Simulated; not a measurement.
**A computed series for KCl: response to strain**

The parent structure is KCl in the rock salt structure (space group Fm-3m, No. 225; a = 6.381 Å). Axes: x, y, z lie along the cube axes.

Strains are applied to the cell and any free atomic positions relax; under biaxial strain the out-of-plane vector relaxes too.

Computed with PBE, PAW, 420 eV (no spin-orbit coupling).

Candidates:
(a) isotropic strain −2.25 %
(b) isotropic strain −5.54 %
(c) biaxial strain −2.44 %, plane normal [001], relaxed out of plane
(d) isotropic strain −5.50 %

Notes on the quantities. energy relative to the base: free energy F.

### Question
Order them by energy relative to the base, lowest first.

### Answer
(c) biaxial strain −2.44 %, plane normal [001], relaxed out of plane (+5.5 meV/atom), (a) isotropic strain −2.25 % (+8.2 meV/atom), (d) isotropic strain −5.50 % (+56 meV/atom), (b) isotropic strain −5.54 % (+57 meV/atom)

Stability against distortions was not tested.
